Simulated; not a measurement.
Start of a relaxation of a (8,0) BAs nanotube:

```xyz
32
Lattice="20.0000 0.0000 0.0000 0.0000 20.0000 0.0000 0.0000 0.0000 5.8717" Properties=species:S:1:pos:R:3 pbc="T T T"
B     14.3163    10.0000     3.9144
As    13.9877    11.6518     4.8930
As    14.3163    10.0000     1.9572
B     13.0521    13.0521     3.9144
As    11.6518    13.9877     4.8930
B     13.9877    11.6518     0.9786
As    13.0521    13.0521     1.9572
B     10.0000    14.3163     3.9144
As     8.3482    13.9877     4.8930
B     11.6518    13.9877     0.9786
As    10.0000    14.3163     1.9572
B      6.9479    13.0521     3.9144
As     6.0123    11.6518     4.8930
B      8.3482    13.9877     0.9786
As     6.9479    13.0521     1.9572
B      5.6837    10.0000     3.9144
As     6.0123     8.3482     4.8930
B      6.0123    11.6518     0.9786
As     5.6837    10.0000     1.9572
B      6.9479     6.9479     3.9144
As     8.3482     6.0123     4.8930
B      6.0123     8.3482     0.9786
As     6.9479     6.9479     1.9572
B     10.0000     5.6837     3.9144
As    11.6518     6.0123     4.8930
B      8.3482     6.0123     0.9786
As    10.0000     5.6837     1.9572
B     13.0521     6.9479     3.9144
As    13.9877     8.3482     4.8930
B     11.6518     6.0123     0.9786
As    13.0521     6.9479     1.9572
B     13.9877     8.3482     0.9786
```

Method: PBE (plane waves to 420 eV, PAW). Mesh 1×1×6. No spin polarisation. It repeats along c; a and b span vacuum. A hypothetical model, rolled from the flat sheet. Values not marked SOC lack spin–orbit coupling. Fermi–Dirac width 0.02 eV. Atoms and the period are free.

What does it relax into, and how much energy is released?

The free energy falls by 1.571 eV a period.

```xyz
32
Lattice="20.0000 0.0000 0.0000 0.0000 20.0000 0.0000 0.0000 0.0000 5.8404" Properties=species:S:1:pos:R:3 pbc="T T T"
B     14.1929    10.0000     3.8957
As    14.1805    11.7316     4.8649
As    14.5249    10.0000     1.9447
B     12.9649    12.9649     3.8957
As    11.7316    14.1805     4.8649
B     13.8738    11.6046     0.9755
As    13.1996    13.1996     1.9447
B     10.0000    14.1929     3.8957
As     8.2684    14.1805     4.8649
B     11.6046    13.8738     0.9755
As    10.0000    14.5249     1.9447
B      7.0351    12.9649     3.8957
As     5.8195    11.7316     4.8649
B      8.3954    13.8738     0.9755
As     6.8004    13.1996     1.9447
B      5.8071    10.0000     3.8957
As     5.8195     8.2684     4.8649
B      6.1262    11.6046     0.9755
As     5.4751    10.0000     1.9447
B      7.0351     7.0351     3.8957
As     8.2684     5.8195     4.8649
B      6.1262     8.3954     0.9755
As     6.8004     6.8004     1.9447
B     10.0000     5.8071     3.8957
As    11.7316     5.8195     4.8649
B      8.3954     6.1262     0.9755
As    10.0000     5.4751     1.9447
B     12.9649     7.0351     3.8957
As    14.1805     8.2684     4.8649
B     11.6046     6.1262     0.9755
As    13.1996     6.8004     1.9447
B     13.8738     8.3954     0.9755
```
